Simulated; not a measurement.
# Effect of x(B) = 0.333, 6 atoms, R32 on WC

Base system: WC (space group P-6m2, No. 187; a = 2.9219 Å, c = 2.8471 Å).

The other end (x = 1) is WB (space group P-6m2, No. 187; a hypothetical phase, not in the database extracts checked): 11.53 Å³/atom, gap zero; this end may not be an ambient phase.

Modification: a fraction x = 0.333 of the C sites is given to B, ordered in a cell of 6 atoms (starting symmetry R32) and fully relaxed.

Calculations: PBE (plane waves to 420 eV, PAW, no spin-orbit coupling). k-mesh 12×12×12 (Γ-centred); smearing 0.05 eV (Fermi–Dirac), for the changed cell.

* **Volume per atom**: 10.84 Å³ (base 10.52 Å³)
* **Shortest interatomic distance**: 2.221 Å (base 2.207 Å)
* **Band gap**: zero (base zero)
* **Mixing energy**: +0.02 eV/atom (to 0.01 eV only: unlike meshes or grids) (against an end that may be hypothetical)
* **Deviation of the volume from the linear (Vegard-type) interpolation**: -0.2 %
* **Mean first-shell distances**: C–W 2.226 Å (end compound 2.207 Å), B–W 2.238 Å (end compound 2.284 Å)

These are small ordered cells, not random alloys; other orderings at the same x differ. No phonon test of stability was made. The final runs are not spin-polarised. An odd electron count without spin: W3BC2 and WB.

The program is a code for electronic structure.
